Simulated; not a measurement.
The reference is SiSe$_{2}$ (space group Ibam, No. 72; a = 6.2991 Å, b = 9.3068 Å, c = 5.8559 Å; made of chains). Axes: x, y, z lie along a, b, c of the conventional cell.

One thing is altered: uniaxial strain ε_yy = −2.79 %, all other strain components held at zero; the atoms relax in the strained cell.

Levels (PAW, earlier PAW set): PBEsol (420 eV, no SOC); PBEsol+SOC (420 eV, noncollinear with spin-orbit coupling).

The geometry is relaxed with PBEsol.

| Property | Result |
|---|---|
| PBEsol gap character | indirect, F₀ → X |
| PBEsol smallest direct gap | 1.62 eV |
| PBEsol lowest conduction level above the VBM at special points | X 1.57 eV; F₀ 1.96 eV; Σ₀ 1.96 eV; G₀ 1.97 eV |

Q: How does going to PBEsol+SOC change the gap character, smallest direct gap and lowest conduction level above the VBM at special points?

A: The gap character stays indirect, F₀ → X (F₀ and Σ₀ are equivalent by symmetry, so this is the same as Σ₀ → X); the smallest direct gap stays 1.62 eV; the lowest conduction level above the VBM at special points changes from X 1.57 eV; F₀ 1.96 eV; Σ₀ 1.96 eV; G₀ 1.97 eV to X 1.58 eV; F₀ 1.96 eV; Σ₀ 1.96 eV; G₀ 1.97 eV.

Single points use the geometry relaxed with PBEsol. Differences between runs with and without spin-orbit coupling are approximate. Whether these cells are dynamically stable was not tested. No dispersion term is included in the PBEsol runs.
